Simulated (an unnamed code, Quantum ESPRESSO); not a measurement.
A Quantum ESPRESSO input for a self-consistent single point of Sr₂TaNO₃ (Immm, 7 atoms in the cell) (DFT, LDA (PW92), plane waves, PseudoDojo standard norm-conserving (LDA) pseudopotentials):

```fortran
&CONTROL
    calculation = 'scf'
    prefix = 'run'
    outdir = './out'
    pseudo_dir = './'
    tprnfor = .true.
    tstress = .true.
/
&SYSTEM
    ibrav = 11
    celldm(1) = 7.6250449129
    celldm(2) = 1.013489467162
    celldm(3) = 3.160817843866
    nat = 7
    ntyp = 4
    ecutwfc = 85
    occupations = 'fixed'
    nbnd = 32
/
&ELECTRONS
    conv_thr = 1.0e-11
    mixing_beta = 0.3
/
ATOMIC_SPECIES
Sr    87.6200  Sr.upf
Ta   180.9479  Ta.upf
N     14.0070  N.upf
O     15.9990  O.upf
ATOMIC_POSITIONS {crystal}
Sr    0.6447700000    0.0000000000    0.6447700000
Sr    0.3552300000    0.0000000000    0.3552300000
Ta    0.0000000000    0.0000000000    0.0000000000
N     0.0000000000   -0.5000000000    0.5000000000
O     0.8391800000    0.0000000000    0.8391800000
O     0.1608200000    0.0000000000    0.1608200000
O    -0.5000000000    0.5000000000    0.0000000000
K_POINTS {automatic}
5 5 5  0 0 0
```

Give the unnamed-code input for the same structure, mesh, smearing and functional.

This is the input that was run; spellings and numerical settings could be chosen otherwise.

Unnamed-code input:
```yaml
crystal:
  lattice:
    - [-2.01750000, 2.04471500, 6.37695000]
    - [2.01750000, -2.04471500, 6.37695000]
    - [2.01750000, 2.04471500, -6.37695000]
  atoms:
    - { symbol: Sr, position: [0.64477000, 0.64477000, 0.00000000] }
    - { symbol: Sr, position: [0.35523000, 0.35523000, 0.00000000] }
    - { symbol: Ta, position: [0.00000000, 0.00000000, 0.00000000] }
    - { symbol: N, position: [0.50000000, 0.00000000, 0.50000000] }
    - { symbol: O, position: [0.83918000, 0.83918000, 0.00000000] }
    - { symbol: O, position: [0.16082000, 0.16082000, 0.00000000] }
    - { symbol: O, position: [0.00000000, 0.50000000, 0.50000000] }
basis:
  ecutwfc: 420.0
kpoints:
  mp_grid: { grid: [5, 5, 5] }
hamiltonian:
  xc: lda
  pseudopotentials: { paw: { folder: ./paw }, kind: paw }
scf:
  occupations: { method: fixed }
output:
  forces: true
  eigenvalues: true
  stress: true
```

Basis settings and potentials, where a program has them, do not carry over. This input uses DFT, LDA (PW92), plane waves, PAW files made with PBE. LDA parametrisations can differ slightly between programs.

The starting cell comes from a database of computed structures (which also holds hypothetical and non-ambient phases and stackings), without a prior relaxation at this level.
